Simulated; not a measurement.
**WS2: alloy series**

The reference is WS₂ in the 2H-MoS2 type structure (space group P6_3/mmc, No. 194; layered, stacked along the Cartesian z axis).

```cif
data_S4W2
_chemical_formula_sum 'W2 S4'
_space_group_name_H-M_alt 'P 1'
_space_group_IT_number 1
_cell_length_a 3.15408
_cell_length_b 3.15408
_cell_length_c 12.13731
_cell_angle_alpha 90.000
_cell_angle_beta 90.000
_cell_angle_gamma 120.000
loop_
_space_group_symop_operation_xyz
  'x, y, z'
loop_
_atom_site_label
_atom_site_type_symbol
_atom_site_fract_x
_atom_site_fract_y
_atom_site_fract_z
_atom_site_occupancy
W1 W 0.33333 0.66667 0.25000 1
W2 W 0.66667 0.33333 0.75000 1
S1 S 0.33333 0.66667 0.62026 1
S2 S 0.66667 0.33333 0.12026 1
S3 S 0.66667 0.33333 0.37974 1
S4 S 0.33333 0.66667 0.87974 1
```

The other end (x = 1) is ReS2 (space group P6_3/mmc, No. 194; a hypothetical phase, not in the database extracts checked; layered, stacked along the Cartesian z axis): 16.69 Å³/atom, gap zero; this end may not be an ambient phase.

Re replaces a fraction x of W; each row is one arrangement (x, atoms in the cell, starting space group or random), fully relaxed.

All numbers come from plane-wave PAW DFT at the PBE-D3(BJ) level (unnamed code 420 eV), scalar-relativistic without spin-orbit coupling.

```tsv
Re fraction x	volume per atom (Å³/atom)
0	17.428
0.25 (Pmm2, 12 atoms)	17.316
0.25 (P-6m2, 12 atoms)	17.312
0.5 (Pmma, 12 atoms)	?
1	16.693
```

Q: Fit V(x) = (1 − x) V(0) + x V(1) − b x(1 − x) with the ends held (b = 0 is Vegard's rule) to the rows shown and predict the withheld row.

A: Least squares on the printed values gives b = -0.37 Å³/atom, against 17.061 Å³/atom from the straight line alone (largest residual 0.002 Å³/atom); this predicts 17.154 Å³/atom, and the run gives 17.127 Å³/atom, 0.027 lower.

These are small ordered cells, not random alloys; other orderings at the same x differ. With W present, leaving out spin-orbit coupling can change the band edges. Stability against distortions was not tested. The final runs are not spin-polarised. An odd electron count without spin: ReW3S8. ReS2 has a high density of states at the Fermi level and may be magnetic at this level.
